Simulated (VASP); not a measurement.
AlN: stress against strain

AlN (zinc blende, F-43m, 10.266 Å³/atom and stress up to 0.11 GPa in the relaxed cell, cube axes along x, y and z) under a strain ε along a cube axis (axis z), the other axes held. LDA in VASP (plane waves, PAW), 600 eV, 12×12×12 Γ-centred mesh, Gaussian smearing 0.05 eV; ions are relaxed, or left where forces stay under 0.02 eV/Å, within the symmetry of each cell. Stress is positive for a compressed cell.

Here s stands for strain and y for stress zz.

```csv
strain (%),stress zz (GPa)
-3.00,?
-1.50,4.41
-1.00,2.90
-0.50,1.39
0.00,-0.11
0.50,-1.61
1.00,-3.11
1.50,-4.60
```

Problem. Fit y against s with a straight line, and predict the withheld value at s = -3.00.

Solution. Means: s 0, y -0.104. About the means, the sum of products is -21.025 and the sum of squares of s is 7.0000; the slope is their ratio. Least squares gives y = -0.104 - 3.0036·s. Residuals (row less fit): 0.009, 0.000, -0.008, -0.006, -0.004, -0.002, 0.009; standard error 0.008 (degrees of freedom: 5). The slope gives the elastic constant C11 = 300.4 ± 0.3 GPa (± standard error of the fit, which holds the terms cut off). At the withheld row, y = -0.104 - 3.0036 × (-3.0) = 8.907 GPa. The calculation gives 8.98 GPa, 0.073 GPa above the prediction (0.5 % of the range of y in the table). The row lies outside the fitted rows, so this is an extrapolation. From the scatter of the fitted rows alone, a prediction at this place has a standard error of 0.012 GPa, so the miss is 6.1 times that.

A polynomial of degree 2 through the 12 other runs of the series gives 8.99 there, so most of the miss is curvature that the fit leaves out. AlN is here a metastable form; wurtzite is the usual one. Rows are the converged runs of the series near zero and its far end, less any whose ions stayed unrelaxed beside relaxed ones; series whose fitted rows scatter by over a few per cent of the range, as at a crossing or softening among them, aren't shown in this form. Most that stay on the fit to the last digits aren't either.
